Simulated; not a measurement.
Base system: KI in the rock salt structure (space group Fm-3m, No. 225; a = 7.182 Å). Axes: x, y, z lie along the cube axes.

Calculations: PBE/PAW, spin-orbit coupling left out.

Before the change:

| Item | Result |
|---|---|
| Band gap | 3.86 eV |
| Electron mass | 0.34 mₑ (at Γ) |
| Pressure | 0.00 GPa |

One thing is altered: biaxial strain −1.00 %, plane normal [001], relaxed out of plane (Cartesian); in-plane vectors clamped, the third vector and the atoms free.

### Question
What happens to the band gap?

### Answer
The band gap rises by 0.037 eV (3.86 eV → 3.89 eV).

### Question
Estimate the effect on the energy relative to the base.

### Answer
The energy grows by 0.8 meV/atom.

### Question
Estimate the effect on the electron mass.

### Answer
The electron mass stays 0.34 mₑ (at Γ).

### Question
How does this affect the ratio −ε⊥/ε∥?

### Answer
The ratio −ε⊥/ε∥ is 0.32.

### Question
What does the calculation give for the pressure after the change?

### Answer
The pressure (mean of the normal stresses, compression positive) goes from zero to 0.19 GPa.

Spin-orbit coupling, missing from the scalar runs, can matter with I. Effective masses come from finite differences of ±0.01 Å⁻¹. No phonon test of stability was made.
